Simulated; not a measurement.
Start of a relaxation of (Ge)2/(AlAs)14 zinc blende (110) superlattice on GaAs (the substrate's cell is 0.1 % off cubic on its mesh, so the two in-plane strains differ):

```yaml
crystal:
  lattice:
    - [4.06417, 0.00000, 0.00000]
    - [0.00000, 5.74176, 0.00000]
    - [0.00000, 0.00000, 32.35714]
  atoms:
    - { symbol: Ge, position: [0.00000, 0.00000, 0.00000] }
    - { symbol: Ge, position: [0.50000, 0.25000, 0.00000] }
    - { symbol: Ge, position: [0.50000, 0.50000, 0.06299] }
    - { symbol: Ge, position: [0.00000, 0.75000, 0.06299] }
    - { symbol: Al, position: [0.00000, 0.00000, 0.12570] }
    - { symbol: As, position: [0.50000, 0.25000, 0.12570] }
    - { symbol: Al, position: [0.50000, 0.50000, 0.18813] }
    - { symbol: As, position: [0.00000, 0.75000, 0.18813] }
    - { symbol: Al, position: [0.00000, 0.00000, 0.25056] }
    - { symbol: As, position: [0.50000, 0.25000, 0.25056] }
    - { symbol: Al, position: [0.50000, 0.50000, 0.31299] }
    - { symbol: As, position: [0.00000, 0.75000, 0.31299] }
    - { symbol: Al, position: [0.00000, 0.00000, 0.37542] }
    - { symbol: As, position: [0.50000, 0.25000, 0.37542] }
    - { symbol: Al, position: [0.50000, 0.50000, 0.43785] }
    - { symbol: As, position: [0.00000, 0.75000, 0.43785] }
    - { symbol: Al, position: [0.00000, 0.00000, 0.50028] }
    - { symbol: As, position: [0.50000, 0.25000, 0.50028] }
    - { symbol: Al, position: [0.50000, 0.50000, 0.56271] }
    - { symbol: As, position: [0.00000, 0.75000, 0.56271] }
    - { symbol: Al, position: [0.00000, 0.00000, 0.62514] }
    - { symbol: As, position: [0.50000, 0.25000, 0.62514] }
    - { symbol: Al, position: [0.50000, 0.50000, 0.68757] }
    - { symbol: As, position: [0.00000, 0.75000, 0.68757] }
    - { symbol: Al, position: [0.00000, 0.00000, 0.75000] }
    - { symbol: As, position: [0.50000, 0.25000, 0.75000] }
    - { symbol: Al, position: [0.50000, 0.50000, 0.81243] }
    - { symbol: As, position: [0.00000, 0.75000, 0.81243] }
    - { symbol: Al, position: [0.00000, 0.00000, 0.87486] }
    - { symbol: As, position: [0.50000, 0.25000, 0.87486] }
    - { symbol: Al, position: [0.50000, 0.50000, 0.93729] }
    - { symbol: As, position: [0.00000, 0.75000, 0.93729] }
```

Computed with PBE (plane waves to 420 eV, PAW). Spin–orbit coupling is left out. Its k-point mesh 8×6×1, Fermi–Dirac width 0.01 eV.

Held fixed: cell quantities a, b, angles; free forces relaxed under 0.02 eV/Å.

**Question.** What does it relax into, and how much energy is released?

**Answer.** The energy falls by 0.041 eV, and the end has space group Pmn2_1, which the start had and the run cannot lower.

```yaml
crystal:
  lattice:
    - [4.06417, 0.00000, 0.00000]
    - [0.00000, 5.74176, 0.00000]
    - [0.00000, 0.00000, 32.43716]
  atoms:
    - { symbol: Ge, position: [0.00000, 0.98401, 0.00137] }
    - { symbol: Ge, position: [0.50000, 0.23421, 0.99905] }
    - { symbol: Ge, position: [0.50000, 0.48401, 0.06162] }
    - { symbol: Ge, position: [0.00000, 0.73421, 0.06393] }
    - { symbol: Al, position: [0.00000, 0.99735, 0.12550] }
    - { symbol: As, position: [0.50000, 0.24852, 0.12658] }
    - { symbol: Al, position: [0.50000, 0.50514, 0.18852] }
    - { symbol: As, position: [0.00000, 0.75349, 0.18882] }
    - { symbol: Al, position: [0.00000, 0.00332, 0.25109] }
    - { symbol: As, position: [0.50000, 0.25256, 0.25076] }
    - { symbol: Al, position: [0.50000, 0.50312, 0.31320] }
    - { symbol: As, position: [0.00000, 0.75245, 0.31337] }
    - { symbol: Al, position: [0.00000, 0.00299, 0.37568] }
    - { symbol: As, position: [0.50000, 0.25240, 0.37558] }
    - { symbol: Al, position: [0.50000, 0.50292, 0.43795] }
    - { symbol: As, position: [0.00000, 0.75232, 0.43801] }
    - { symbol: Al, position: [0.00000, 0.00289, 0.50034] }
    - { symbol: As, position: [0.50000, 0.25230, 0.50030] }
    - { symbol: Al, position: [0.50000, 0.50289, 0.56264] }
    - { symbol: As, position: [0.00000, 0.75230, 0.56269] }
    - { symbol: Al, position: [0.00000, 0.00292, 0.62504] }
    - { symbol: As, position: [0.50000, 0.25232, 0.62498] }
    - { symbol: Al, position: [0.50000, 0.50299, 0.68731] }
    - { symbol: As, position: [0.00000, 0.75240, 0.68741] }
    - { symbol: Al, position: [0.00000, 0.00312, 0.74978] }
    - { symbol: As, position: [0.50000, 0.25245, 0.74961] }
    - { symbol: Al, position: [0.50000, 0.50332, 0.81190] }
    - { symbol: As, position: [0.00000, 0.75256, 0.81223] }
    - { symbol: Al, position: [0.00000, 0.00514, 0.87446] }
    - { symbol: As, position: [0.50000, 0.25349, 0.87417] }
    - { symbol: Al, position: [0.50000, 0.49735, 0.93749] }
    - { symbol: As, position: [0.00000, 0.74852, 0.93641] }
```
